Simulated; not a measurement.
By PBEsol, each system below comes out a metal.

Ballistic conductance counts the channels of both spins, as a mean over 0.1 eV about the Fermi level; spin-orbit coupling is left out.

A. Li (Fm-3m, fcc (Cu type), not sure to be the ambient phase, 1 atom a cell, 20.3 Å³ an atom), current normal to (110)
B. Co3Mo (P6_3/mmc, not sure to be the ambient phase, 8 atoms a cell, 11.4 Å³ an atom, -7 GPa at this level), current normal to (100), imposed ferrimagnetic order (Mo moments opposite to those of Co)
C. CuAu (P4/mmm, 2 atoms a cell, 14.6 Å³ an atom, -4 GPa at this level), current normal to (100)

Task: Rank these by ballistic conductance per area (lowest first), as PBEsol gives it.

Result: B (0.49 × 10¹⁵ S/m²), A (0.81 × 10¹⁵ S/m²), C (0.98 × 10¹⁵ S/m²)
